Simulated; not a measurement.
# SnSe2, response to strain

The reference is SnSe2 in the CdI2 type structure (space group P-3m1, No. 164; a = 3.7936 Å, c = 5.7438 Å; layered, stacked along the Cartesian z axis).

Strains are applied to the cell and any free atomic positions relax.

Level of theory: plane-wave PAW DFT at the PBEsol-D3(BJ) level (unnamed code 420 eV), no SOC.

Notes on the quantities. pressure: mean of the normal stresses, compression positive; energy relative to the base: free energy F.

```tsv
case	pressure	energy relative to the base	largest internal atomic displacement
base	0.0 GPa	0 meV/atom	–
isotropic strain −3.00 %	5.7 GPa	+34 meV/atom	0.074 Å
isotropic strain −2.50 %	4.5 GPa	+23 meV/atom	0.062 Å
isotropic strain −1.50 %	2.6 GPa	+8.1 meV/atom	0.036 Å
isotropic strain −0.50 %	0.8 GPa	+0.9 meV/atom	0.012 Å
isotropic strain +0.50 %	-0.7 GPa	+0.8 meV/atom	0.012 Å
isotropic strain +1.50 %	-2.0 GPa	+7.2 meV/atom	0.037 Å
isotropic strain +2.00 %	-2.6 GPa	+13 meV/atom	0.049 Å
isotropic strain +2.50 %	-3.1 GPa	+19 meV/atom	0.062 Å
isotropic strain +3.00 %	-3.6 GPa	+27 meV/atom	0.075 Å
```

A case with no gap was solved on a k-mesh chosen for an insulator, which is coarse for it. No phonon test of stability was made. The final runs are not spin-polarised.
